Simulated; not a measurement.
Unnamed-code run on the (001) slab of AuAl2 (cut from a parent of space group no. 225; 12 atoms in the cell): self-consistent single point.

Method of the run: revPBE, PAW files made with PBE (plane waves; the unnamed code).

```
CELL_PARAMETERS angstrom
      4.24264     0.00000     0.00000
     -4.24264     4.24264     0.00000
      0.00000     0.00000    26.50000
ATOMIC_POSITIONS crystal
  Al 0.52701 0.00688 0.41508
  Al 0.48719 0.49752 0.41381
  Al 0.50730 0.51399 0.30335
  Al 0.51456 0.99610 0.30431
  Al 0.50554 0.97640 0.64439
  Al 0.52680 0.50469 0.64082
  Al 0.46338 0.49007 0.52614
  Al 0.50586 0.02772 0.52957
  Au 0.00389 0.00165 0.46953
  Au 0.94839 0.46755 0.36213
  Au 0.02485 0.02126 0.69610
  Au 0.98521 0.49616 0.58157
```

Reference input (self-consistent single point, DFT, revPBE, plane waves, PAW files made with PBE): basis.ecutwfc = 30.9 Ry; kpoints.mp_grid.grid = 7 5 1; hamiltonian.xc = revpbe; hamiltonian.pseudopotentials = {kind: paw} (the program's default PAW files); scf.occupations.method = gaussian; scf.occupations.width = 0.0073 Ry. This run's input differs from it in these lines:

Unnamed-code input:
```diff
@@ -22,3 +22,3 @@
 kpoints:
-  mp_grid: { grid: [7, 5, 1] }
+  mp_grid: { grid: [9, 6, 1] }
 hamiltonian:
@@ -27,3 +27,3 @@
 scf:
-  occupations: { method: gaussian, width: 0.0073 Ry }
+  occupations: { method: gaussian, width: 0.0022 Ry }
 output:
```

Output, abridged:

```
SCF iter   1: F=—  HF=-56968.468814 eV  |F-HF|=—  |Δ(HF+E_count)|=         —  Δρ=5.77e-2  dr2=2.59e1  ethr=3.10e-3  ⟨swp⟩=11.1  Hψ=8970  notcnv=0  defer=5
all-band conjugate gradients solve this SCF's bands
preconditioner: auto → LDOS
SCF iter   2: F=—  HF=-56970.434387 eV  |F-HF|=—  |Δ(HF+E_count)|=    1.97e0  Δρ=6.40e-2  dr2=2.48e1  ethr=3.10e-3  ⟨swp⟩=4.0  Hψ=4836  notcnv=0  defer=163
   [... lines left out ...]
SCF iter   8: F=—  HF=-56963.867627 eV  |F-HF|=—  |Δ(HF+E_count)|=   3.21e-5  Δρ=4.43e-5  dr2=1.48e-5  ethr=7.69e-8  ⟨swp⟩=2.1  Hψ=2743  notcnv=0  defer=168
SCF iter   9: F=—  HF=-56963.867635 eV  |F-HF|=—  |Δ(HF+E_count)|=   7.89e-6  Δρ=2.41e-5  dr2=3.79e-6  ethr=1.48e-8  ⟨swp⟩=2.1  Hψ=2553  notcnv=0  defer=168
SCF iter  10: F=—  HF=-56963.867636 eV  |F-HF|=—  |Δ(HF+E_count)|=   6.80e-7  Δρ=6.79e-6  dr2=3.24e-7  ethr=3.79e-9  ⟨swp⟩=2.0  Hψ=2743  notcnv=0  defer=168
SCF iter  11: F=-56963.867636 eV  HF=-56963.867636 eV  |F-HF|=1.27e-8  |Δ(HF+E_count)|=   4.03e-7  Δρ=2.98e-6  dr2=8.58e-8  ethr=1.00e-10  ⟨swp⟩=19.0  Hψ=9918  notcnv=0
SCF 1 converged in 11 iterations: F = -56963.867636 eV  dr2 = 8.58e-8
Free energy (F): -56963.867636 eV
Internal energy: -56963.865335 eV  (E = F + TS)
E sigma→0 (E₀):  -56963.866485 eV
Entropy (-TS):   -0.002302 eV (-0.192 meV/atom)
Fermi energy:    2.896490 eV
--- Forces (eV/Å), atoms counted from 1 ---
  atom   1  Al    -0.60190530    -1.07975562     0.30911400
  atom   2  Al     0.01263681     0.22196134     0.27754758
  atom   3  Al    -0.07281797     0.03514013    -0.23631647
  atom   4  Al    -0.04757780    -0.43931504    -0.37288829
  atom   5  Al    -0.72257301     0.33278270    -0.21148234
  atom   6  Al    -0.44801772     0.09478198     0.24765825
  atom   7  Al     0.45451362     0.46804125    -0.00908929
  atom   8  Al     0.26329017    -1.15790804    -0.50589856
   [... lines left out ...]
  atom  12  Au     0.26477123     0.68965370     1.03979393
--- Stress (GPa, compression-positive) ---
        2.136294      -0.043306       0.106422
       -0.043306       2.126566       0.204308
        0.106421       0.204308       2.170416
  P = ⅓ Tr σ = 2.1444 GPa (21.444 kbar)
  The stress holds the Pulay correction. Without it, at fixed plane waves, as pw.x and ABINIT print it: P = 2.1252 GPa
```

The run converged in 11 iterations. Against the reference run the free energy rises by 3.5 meV/atom and the largest force goes from 1.730 to 1.750 eV/Å.

The starting cell has typed, rounded lattice constants, without a prior relaxation at this level. The slab is cut from that crystal, and its faces are unrelaxed. Its atoms were displaced at random. Spin-orbit coupling is off. The two faces of this cut differ, and no dipole correction was used. Forces in this geometry exceed 1 eV/Å.

Cost on one core of a shared machine: roughly 50 s.
